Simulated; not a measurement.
# K(Cl,Br): K2BrCl

A 16-atom cell of K(Cl,Br) started in the rock salt structure, site fractions Cl 0.500, Br 0.500, short-range order 0.00 among the nearest mixed sites of the first mixed sublattice (0 is random, a negative value favours unlike neighbours), space group Fd-3m at the end, an ordered arrangement that its symmetry holds.

Level of theory: PBE (plane waves to 420 eV, PAW). Scalar-relativistic, without spin–orbit coupling; PBE gaps are too small against experiment. Its k-point mesh 4×4×4, Fermi–Dirac width 0.01 eV.

* **volume per atom**: 34.97 Å³
* **Cl–K bonds (within 1.22 times the sum of covalent radii)**: 3.227 Å on average, from 3.227 to 3.227 (24)
* **Br–K bonds (within 1.22 times the sum of covalent radii)**: 3.315 Å on average, from 3.315 to 3.315 (24)
* **PBE gap over the mesh and listed points off it**: 4.52 eV

```xyz
16
Lattice="0.0000 6.5404 6.5404 6.5404 0.0000 6.5404 6.5404 6.5404 0.0000" Properties=species:S:1:pos:R:3 pbc="T T T"
K      0.0441     0.0441     0.0441
K      3.2261     3.2261     0.0441
K      3.2261     0.0441     3.2261
K      6.4963     3.3143     3.3143
K      0.0441     3.2261     3.2261
K      3.3143     6.4963     3.3143
K      3.3143     3.3143     6.4963
K      6.4963     6.4963     6.4963
Cl     3.2702     3.2702     3.2702
Cl     6.5404     6.5404     3.2702
Cl     6.5404     3.2702     6.5404
Br     9.8106     6.5404     6.5404
Cl     3.2702     6.5404     6.5404
Br     6.5404     9.8106     6.5404
Br     6.5404     6.5404     9.8106
Br     9.8106     9.8106     9.8106
```
